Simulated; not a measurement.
```xyz
24
Lattice="4.3222 0.0000 0.0000 -2.1611 3.7431 0.0000 0.0000 0.0000 37.6169" Properties=species:S:1:pos:R:3 pbc="T T T"
Zn     0.0000     2.4954    -0.1932
S      0.0000     2.4954     2.1584
Zn     2.1611     1.2477     2.7348
S      2.1611     1.2477     5.0926
Zn     0.0000     2.4954     5.6749
S      0.0000     2.4954     8.0319
Zn     2.1611     1.2477     8.6137
S      2.1611     1.2477    10.9708
Zn     0.0000     2.4954    11.5526
S      0.0000     2.4954    13.9087
Zn     2.1611     1.2477    14.4890
S      2.1611     1.2477    16.8452
Cd     0.0000     2.4954    17.5908
S      0.0000     2.4954    20.1645
Cd     2.1611     1.2477    20.9263
S      2.1611     1.2477    23.4973
Cd     0.0000     2.4954    24.2571
S      0.0000     2.4954    26.8283
Cd     2.1611     1.2477    27.5879
S      2.1611     1.2477    30.1592
Cd     0.0000     2.4954    30.9186
S      0.0000     2.4954    33.4902
Cd     2.1611     1.2477    34.2525
S      2.1611     1.2477    36.8295
```

Methods: PBE (plane waves to 420 eV, PAW); HSE06 (plane waves to 420 eV, PAW). Geometries and values that name no level are of the first. Scalar-relativistic, without spin–orbit coupling; PBE gaps are too small against experiment. Its k-point mesh 6×6×1, Fermi–Dirac width 0.01 eV. HSE06 ran on meshes of its own (6×6×4, 6×6×3); its edges and gaps are taken over the mesh and over extra points off it, mostly where PBE has its edges.

Question: This cell holds two materials in layers. Name them, and give its gap and band alignment.

Answer: A (0001) superlattice of 6 layers of ZnS and 6 of CdS (both in the wurtzite type), in-plane lattice that of CdS strained by +3 %; the cell holds Zn6S12Cd6 (ZnS held in this type, which need not be the stable form). Offsets are the edge of CdS less that of ZnS.
* **strain of bulk ZnS held on this lattice, in plane and along the normal**: +12.41 %, then -6.42 %
* **strain of bulk CdS held on this lattice, in plane and along the normal**: +3.00 %, then -2.60 %
* **PBE gap of the superlattice over the mesh and listed points off it**: 1.04 eV
* **slope of the mean potential energy in ZnS**: -2.3 MV/cm × e
* **slope of the mean potential energy in CdS**: +2.2 MV/cm × e
* **valence offset, CdS less ZnS (PBE)**: +0.14 eV
* **conduction offset, CdS less ZnS (PBE)**: -0.13 eV
* **alignment (PBE)**: type I (straddling)
* **valence offset, CdS less ZnS (HSE06 edges on the PBE line-up)**: +0.16 eV
* **conduction offset, CdS less ZnS (HSE06 edges on the PBE line-up)**: -0.20 eV
* **alignment (HSE06 edges on the PBE line-up)**: type I (straddling)
